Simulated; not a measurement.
A geometry from early in the relaxation of the (100) surface of rock-salt TiC, Nb on half the Ti sites of the top plane, c(2x2) (bottom of the slab: a bare face, its two planes held).

```xyz
24
Lattice="3.0639 3.0639 0.0000 -3.0639 3.0639 0.0000 0.0000 0.0000 27.0000" Properties=species:S:1:pos:R:3 pbc="T T T"
C      0.0000     0.0000     8.0777
C      0.0000     3.0639     8.0777
Ti     1.5320     1.5320     8.0777
Ti    -1.5320     1.5320     8.0777
C      1.5320     1.5320    10.2442
C     -1.5320     1.5320    10.2442
Ti     0.0000     0.0000    10.2442
Ti     0.0000     3.0639    10.2442
C      0.0000     0.0000    12.4107
C      0.0000     3.0639    12.4107
Ti     1.5320     1.5320    12.4107
Ti    -1.5320     1.5320    12.4107
C      1.5320     1.5320    14.5773
C     -1.5320     1.5320    14.5773
Ti     0.0000     0.0000    14.5773
Ti     0.0000     3.0639    14.5773
C      0.0000     0.0000    16.7438
C      0.0000     3.0639    16.7438
Ti     1.5320     1.5320    16.7438
Ti    -1.5320     1.5320    16.7438
C      1.5320     1.5320    18.9223
C     -1.5320     1.5320    18.9223
Nb     0.0000     0.0000    18.9223
Ti     0.0000     3.0639    18.9223
```

Model: 24-atom slab, 10.8 Å thick at the start with caps and adatoms (thin: gaps and levels are the slab's own), 9x9x1 mesh, Fermi-Dirac 0.1 eV, dipole correction, one frame; start symmetry kept, larger cells not searched; no spin, no spin-orbit, no U.

Task: Which of the free atoms feel forces over three tenths of the largest in PBE, and what are they? Held atoms (counted from 1): 1, 2, 3, 4, 5, 6, 7, 8.

Result: 

| atom | Fx (eV/Å) | Fy | Fz |
|---|---|---|---|
| Nb23 | 0.00 | 0.00 | -2.18 |
| Ti24 | 0.00 | 0.00 | -1.70 |
| C21 | 0.00 | 0.00 | 1.35 |
| C22 | 0.00 | 0.00 | 1.35 |
| C17 | 0.00 | 0.00 | 1.24 |
| C18 | 0.00 | 0.00 | 0.99 |
| Ti19 | 0.00 | 0.00 | -0.68 |
| Ti20 | 0.00 | 0.00 | -0.68 |
